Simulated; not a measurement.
In vacancy + O vacancy (V_In+V_O) (bixbyite In2O3 host)

Computed with PBE, PAW (plane waves to 420 eV). Cell: 80 sites, 1×1×1 repeats of a cell of 80 atoms; final energies on a 2×2×2 Γ-centred mesh. Sites at the start: the In site of lower symmetry (on a twofold axis); O 2.25 Å away. Finite-size correction: monopole term and site-potential alignment. Dielectric constants: PBE linear response of the host. Host gap at this level: 0.94 eV. These values are not converged in cell size to better than tenths of an eV. The semilocal functional narrows the gap, so deep levels can fall outside it. Spin–orbit coupling is left out. Each state is the lowest found from its start.

Formation energies E_f are given with the Fermi level at the valence-band maximum. Chemical conditions: In-rich (Δμ(In) = 0.00 eV, Δμ(O) = -2.59 eV; only phases computed here count, gases as isolated molecules at 0 K); O-rich (Δμ(In) = -3.89 eV, Δμ(O) = 0.00 eV; only phases computed here count, gases as isolated molecules at 0 K). Reference phases: In: tetragonal indium, O: O2 molecule in a box.

The name describes the start.

Charges with a result: +1, 0, −1. Others weren't obtained, and one of them could lie lower, also by skipping a charge.

| charge | moment (μB) | point group | largest move off a lattice site (Å) | image correction with alignment (eV) | E_f, In-rich (eV) | E_f, O-rich (eV) | above the lowest spin state (eV) |
|---|---|---|---|---|---|---|---|
| +1† | 2.0 | – | 0.27 | -0.35 | – | – | 0.00 |
| +1† | not spin-polarised | – | 0.23 | -0.37 | – | – | 0.18 |
| 0 | 1.0 | C1 | 0.23 | 0.00 | 5.40 | 4.11 | 0.00 |
| 0 | 1.0 | C1 | 0.23 | 0.00 | 5.40 | 4.11 | 0.00 |
| −1 | not spin-polarised | C1 | 0.30 | 0.56 | 5.95 | 4.66 | 0.00 |
| −1 | 0.0 | C1 | 0.30 | 0.56 | 5.95 | 4.66 | 0.00 |

† Not settled in this cell, so no level is given: charge +1: a large or scattered potential alignment.

Point groups are those of the whole cell at tolerances of 0.03 and 0.1 Å ("near" where only the looser one holds); none is given for unsettled states.

Starting moments that weren't kept: charge 0 began with 3 μB and ended with 1.0; charge −1 began with 2 μB and ended with 0.0.

Transition levels above the valence-band maximum: ε(0/−1) = 0.55 eV. With a charge missing or unsettled, these needn't be thermodynamic levels.

Flagged in the runs: a host whose relaxation on this sampling wasn't shown to rest, host ions not shown at rest.

All states together cost roughly 6 core-hours.
